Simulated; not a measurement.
Consider this model of liquid or glassy (it is in mid-quench) Nb24As24. The frame is taken from the quench, at a set temperature of 2175 K (mean kinetic temperature of the ramp that ends there 2503 K), run with the CHGNet potential and a short-range wall. The volume is set by the preparation, not predicted. It is a model cell: composition and starting density were chosen by hand, and all elements were melted together. Levels lie close to the Fermi energy in this frame, and no moments were tried. The stretch lasted under a few ps.

```
NbAs
1.0
    9.57620     0.00000     0.00000
    0.00000     9.57620     0.00000
    0.00000     0.00000     9.57620
Nb As
24 24
Direct
  0.68891   0.00842   0.05052
  0.21140   0.90974   0.58338
  0.18220   0.85789   0.20800
  0.99647   0.34132   0.69789
  0.00309   0.77327   0.81064
  0.29832   0.74853   0.98342
  0.21138   0.48474   0.84215
  0.63015   0.39243   0.42123
  0.82888   0.74353   0.54403
  0.86358   0.04330   0.82413
  0.04148   0.55982   0.12765
  0.51008   0.81683   0.53407
  0.47910   0.52931   0.92523
  0.70790   0.05944   0.58260
  0.79726   0.57387   0.93230
  0.70578   0.27570   0.87798
  0.10646   0.12428   0.33009
  0.48414   0.23955   0.17447
  0.78315   0.85884   0.29757
  0.89838   0.27357   0.18036
  0.41844   0.98376   0.79788
  0.41299   0.15154   0.45093
  0.22939   0.16131   0.01616
  0.29975   0.65927   0.40663
  0.87341   0.48813   0.31154
  0.07140   0.58476   0.62031
  0.18602   0.18616   0.61124
  0.54937   0.26509   0.65355
  0.69927   0.84190   0.77777
  0.98630   0.34814   0.93764
  0.41905   0.26736   0.88485
  0.15495   0.98598   0.84076
  0.67242   0.13591   0.30194
  0.74923   0.47696   0.68697
  0.59935   0.75217   0.07394
  0.26703   0.31319   0.25408
  0.61008   0.66788   0.32905
  0.41627   0.00038   0.07585
  0.66539   0.41139   0.13342
  0.95840   0.77932   0.05447
  0.96816   0.02009   0.12874
  0.96155   0.95960   0.52750
  0.39283   0.90948   0.32044
  0.39343   0.67442   0.72641
  0.86820   0.27333   0.45217
  0.02732   0.65937   0.35610
  0.30784   0.50178   0.11609
  0.24543   0.43121   0.55001
```

Calculation: PBE, scalar-relativistic without spin-orbit coupling (plane waves to 420 eV, PAW). Sampling: one k-point at (1/4, 1/4, 1/4); Fermi-Dirac width 0.1 eV; no spin polarisation. One k-point is coarse where levels lie close to the Fermi energy, as here: forces can move by some tenths of an eV/Å on a denser mesh.

Question: What static pressure (without the ions' kinetic part) does the frame have on this sampling and cutoff?

Answer: 7.91 GPa

Question: What forces act on the atoms?

Answer: 
```
atom     Fx     Fy     Fz
----  -----  -----  -----
Nb1    0.06   0.04   0.10
Nb2    1.33  -0.87  -0.76
Nb3   -2.52   0.09  -0.68
Nb4   -0.66  -0.19  -3.68
Nb5    0.46  -1.25  -2.72
Nb6    0.04   0.80  -0.59
Nb7    0.05  -0.56   0.01
Nb8    0.98   0.65  -0.81
Nb9   -1.19  -2.09   0.95
Nb10   1.99   1.19   0.33
Nb11   1.72  -2.02  -2.91
Nb12   1.36   1.09   0.44
Nb13   2.47  -0.44   0.68
Nb14  -0.50   0.03  -0.47
Nb15  -0.53   0.46   0.62
Nb16  -0.43  -0.40   0.14
Nb17  -0.70  -0.55   1.79
Nb18   1.09   0.18  -2.88
Nb19   0.78   1.61   0.07
Nb20  -0.49  -1.11  -1.57
Nb21   1.56   0.44  -0.77
Nb22   0.05  -0.26   0.96
Nb23  -3.39   0.62   1.31
Nb24   0.44  -0.12  -0.19
As25  -2.15   0.18   1.02
As26  -1.32   2.43   0.85
As27   0.85  -1.65  -0.90
As28  -0.05  -0.23  -0.54
As29  -0.76  -0.20   0.00
As30  -0.04  -0.16   3.54
As31   0.31   0.40  -0.20
As32  -0.72  -1.40  -0.34
As33   0.90  -2.81   1.26
As34  -0.30   0.47  -0.41
As35   0.02  -1.19  -0.92
As36  -2.84  -1.75   2.58
As37  -0.81  -1.34   0.97
As38   0.21  -1.24  -0.98
As39   0.17   1.73  -1.63
As40  -1.55   0.57   0.12
As41  -0.07   0.98  -0.37
As42  -0.54   1.26  -0.41
As43   0.68   0.95   2.81
As44  -0.40   1.00  -0.38
As45   1.59  -1.31   2.03
As46   1.60   4.11   2.40
As47  -0.18   2.51  -0.40
As48   1.40  -0.67   0.53
```
(forces in eV/Å)
